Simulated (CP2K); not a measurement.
Band structure of SrCl2 (P1, 3 atoms in the cell).

```xyz
3
Lattice="4.9356 0.0000 0.0000 2.4678 4.2744 0.0000 2.4678 1.4248 4.0299" Properties=species:S:1:pos:R:3 pbc="T T T"
Sr    -0.0295    -0.0347     0.0096
Cl     2.4375     1.4537     1.0000
Cl     7.4632     4.2802     3.0203
```

Level of theory: PBE, GPW, DZVP-MOLOPT-SR-GTH basis, GTH-PBE potentials (GTH_POTENTIALS) run with CP2K.

Settings: CUTOFF = 500 Ry; REL_CUTOFF = 60 Ry; SMEAR/METHOD = FERMI_DIRAC; ELECTRONIC_TEMPERATURE = 580.23 K; KPOINTS/SCHEME = MONKHORST-PACK 4 4 4; GAMMA_CENTERED = T; XC_FUNCTIONAL = PBE; Sr/BASIS_SET = DZVP-MOLOPT-SR-GTH; Sr/POTENTIAL = GTH-PBE-q10; Cl/BASIS_SET = DZVP-MOLOPT-SR-GTH; Cl/POTENTIAL = GTH-PBE-q7; METHOD = GPW; EPS_DEFAULT = 1e-10; EXTRAPOLATION = USE_GUESS.

The starting cell has typed, rounded lattice constants, without a prior relaxation at this level. Its atoms were displaced at random from the sites of space group no. 225. Values carry the incompleteness of an atom-centred basis.

Q: Predict the gap along the standard path and the places of the band edges.

A: The gap along the path is 5.27 eV, from X to Γ; the smallest direct gap on it is 5.61 eV.

Levels in eV from the top of the valence band on the SCF mesh, bands 9 to 13:
| point | 9 | 10 | 11 | 12 | 13 |
|---|---|---|---|---|---|
| Γ | -2.13 | -0.36 | -0.35 | -0.35 | 5.27 |
| X | -1.91 | -0.49 | -0.39 | 0.00 | 5.86 |
| W | -1.27 | -1.23 | -0.34 | -0.11 | 6.66 |
| K | -1.76 | -0.71 | -0.58 | -0.12 | 6.36 |
| L | -1.50 | -1.33 | -1.18 | -1.06 | 6.95 |
| U | -1.76 | -0.70 | -0.60 | -0.11 | 6.36 |

Higher empty bands are left out: an atom-centred basis made for the valence describes them poorly.
